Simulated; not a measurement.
Take Mg2Ge in the anti-fluorite structure (space group Fm-3m, No. 225; a = 6.367 Å) as the base.

Structures relaxed with Kohn–Sham DFT with the r2SCAN functional, run with PAW and 500 eV plane waves, no spin-orbit coupling.

Base:

Simulated powder pattern, Cu Kα1, λ = 1.54056 Å (kinematic, ideal powder, no thermal factors, no anomalous dispersion; the 14 strongest lines at most, above 2 %, up to 2θ = 90°):

| 2θ (°) | I/Imax (%) | hkl |
|---|---|---|
| 24.19 | 90 | (111) |
| 28.00 | 4.5 | (200) |
| 40.02 | 100 | (220) |
| 47.31 | 44 | (311) |
| 57.88 | 16 | (400) |
| 63.65 | 18 | (331) |
| 72.69 | 32 | (422) |
| 77.90 | 13 | (333) |
| 86.37 | 9.9 | (440) |

The change: every lattice vector is shortened by 5.76 %, atoms relaxed at fixed cell.

Q: How do the reflections move or split?

A: 
Simulated powder pattern, Cu Kα1, λ = 1.54056 Å (kinematic, ideal powder, no thermal factors, no anomalous dispersion; the 14 strongest lines at most, above 2 %, up to 2θ = 90°):

```tsv
2θ (°)	I/Imax (%)	hkl
25.69	92	(111)
29.75	4.6	(200)
42.58	100	(220)
50.40	43	(311)
61.79	16	(400)
68.05	17	(331)
77.94	31	(422)
83.68	13	(333)
```

The indices refer to the base's conventional cell; one index is shown for lines that coincide.

The cells carry an imposed strain or load. Whether these cells are dynamically stable was not tested.
